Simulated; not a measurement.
Start of a relaxation of WC-type MoN (1 0 0) on Si0.5Ge0.5, ordered in pairs of (001) planes (0 0 1) (film strained to the substrate, faces as cut), prepared with a machine-learned potential:

```xyz
28
Lattice="3.9578 0.0000 0.0094 0.0000 3.9633 -0.0907 1.3803 -1.9661 27.4737" Properties=species:S:1:pos:R:3 pbc="T T T"
Ge     3.6369    -0.5399     2.3462
Ge     1.6568    -0.3987     3.8254
Ge     3.7015    -0.2877     7.9651
Ge     1.7179    -0.2125     9.4471
Ge     3.6194    -0.1098    13.5997
Ge     1.6328    -0.0322    15.0821
Si     1.7198     1.6153     5.1887
Si     3.1915     1.4114     1.0528
Si     1.6862     1.8019    10.8217
Si     3.7005     1.6600     6.5074
Si     1.7290     2.0310    16.5031
Si     3.6541     1.8405    12.1443
Mo     4.6311    -0.7856    18.7931
Mo     2.6962     1.0904    18.7464
N      4.6687     1.2189    17.8765
N      2.6605    -0.9464    17.9287
Mo     1.6773     0.2073    21.3051
Mo     3.6558     2.1883    21.2624
N      1.6798     2.1699    20.3799
N      3.6599     0.1877    20.4901
Mo     2.6564     1.2497    23.8550
Mo     4.6352    -0.7377    23.9460
N      2.6601    -0.7482    23.0447
N      4.6368     1.2286    23.0060
Mo     3.6393     2.3166    26.3864
Mo     1.6633     0.2758    26.4228
N      3.6400     0.3143    25.6350
N      1.6642     2.2441    25.5940
```

The numbers are results of PBE (plane waves to 420 eV, PAW), not measurements. No spin–orbit coupling; the runs are not spin-polarised. Its k-point mesh 8×8×1, Fermi–Dirac width 0.05 eV.

Held fixed: cell quantities a, b, gamma; free forces relaxed under 0.04 eV/Å.

Q: What does it relax into, and how much energy is released?

A: The energy falls by 1.172 eV, and the end has space group P1.

```xyz
28
Lattice="3.9567 -0.0017 -0.0935 0.0005 3.9641 -0.0441 0.6671 -1.6477 27.2803" Properties=species:S:1:pos:R:3 pbc="T T T"
Ge     2.8686     0.0287     2.2271
Ge     0.9249     0.0301     3.7458
Ge     3.0051     0.0732     7.8301
Ge     1.0623     0.0916     9.3489
Ge     3.1421     0.1369    13.4325
Ge     1.2002     0.1826    14.9709
Si     0.9604     2.0266     5.1252
Si     2.8312     1.9978     0.7263
Si     1.0974     2.0891    10.7258
Si     2.9709     2.0400     6.4093
Si     1.2528     2.1882    16.4454
Si     3.1079     2.1022    12.0112
Mo     4.2480    -0.7102    18.6562
Mo     2.3063     1.2158    18.6803
N      4.2915     1.3038    17.7362
N      2.2180    -0.8181    17.8137
Mo     1.3582     0.2810    21.1863
Mo     3.3373     2.2640    21.1283
N      1.3383     2.2529    20.3281
N      3.3182     0.2720    20.3438
Mo     2.4002     1.3086    23.6958
Mo     4.3948    -0.6877    23.6741
N      2.3847    -0.6901    22.8601
N      4.3686     1.2919    22.7913
Mo     3.4547     2.3195    26.1215
Mo     1.4767     0.3390    26.2392
N      3.4344     0.3293    25.3125
N      1.4603     2.3121    25.4418
```
